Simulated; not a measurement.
System: Co (model structure, from the diamond type, Fd-3m, No. 227). Method: r²SCAN+rVV10 (PAW).

Numerical settings: plane-wave cutoff 560 eV, 20×20×20 k mesh, Fermi–Dirac smearing 0.05 eV, spin-polarised with parallel moments, scalar-relativistic PAW data made under PBE.

Cell (relaxed at this level):

```cif
data_Co2
_chemical_formula_sum 'Co2'
_space_group_name_H-M_alt 'P 1'
_space_group_IT_number 1
_cell_length_a 3.54702
_cell_length_b 3.54702
_cell_length_c 3.54702
_cell_angle_alpha 60.000
_cell_angle_beta 60.000
_cell_angle_gamma 60.000
loop_
_space_group_symop_operation_xyz
  'x, y, z'
loop_
_atom_site_label
_atom_site_type_symbol
_atom_site_fract_x
_atom_site_fract_y
_atom_site_fract_z
_atom_site_occupancy
Co1 Co 0.75000 0.75000 0.75000 1
Co2 Co 0.50000 0.50000 0.50000 1
```
Starting moments (μB, in the order of the record's atoms Co Co): 3.0 3.0.

Task: Give the computed magnetic moment per atom (the cell's total over its atoms).

Result: 
* **magnetic moment per atom (the cell's total over its atoms)**: 1.83 μB

The run finds no gap.

Note: the magnetic order was assumed, not searched for or taken from measurement; the cell keeps the symmetry of its start, so it can be a saddle point.

Moments are spin moments.

The computed numbers hold no vibrational or temperature effects.

The result took around 7 core-minutes (rough).

A model structure was made by putting elements into a prototype or built by hand; it is no filed structure, need not be a known phase, and can be a saddle point held by its symmetry.

The program is an electronic-structure code.
